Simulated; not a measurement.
```
CELL_PARAMETERS angstrom
      3.86109     0.00000     0.00000
     -1.93054     3.34380     0.00000
      0.00000     0.00000    31.66778
ATOMIC_POSITIONS crystal
  Si 0.00000 0.00000 0.99995
  Si 0.00000 0.00000 0.07529
  Si 0.66667 0.33333 0.10035
  Si 0.66667 0.33333 0.17507
  Si 0.33333 0.66667 0.20005
  Si 0.33333 0.66667 0.27482
  Si 0.00000 0.00000 0.29981
  Si 0.00000 0.00000 0.37452
  Si 0.66667 0.33333 0.39959
  Si 0.66667 0.33333 0.47493
  Si 0.00000 0.00000 0.49997
  Si 0.00000 0.00000 0.57464
  Si 0.33333 0.66667 0.59971
  Si 0.33333 0.66667 0.67497
  Si 0.00000 0.00000 0.70014
  Si 0.00000 0.00000 0.77541
  Si 0.33333 0.66667 0.80049
  Si 0.33333 0.66667 0.87522
  Si 0.66667 0.33333 0.90018
  Si 0.66667 0.33333 0.97489
```

Method: PBE (plane waves to 420 eV, PAW). No spin–orbit coupling; PBE gaps are too small against experiment. Its k-point mesh 9×9×2, Fermi–Dirac width 0.01 eV.

Which polytype is this, and how does it compare with the cubic form?

Si 10H (hccchchhcc), stacking ACBACABABC, hexagonality 40 %, space group P3m1 (a stacking that need not occur in nature); +3.1 meV/atom against 3C, layer spacing over a = 0.8202 (ideal 0.8165).
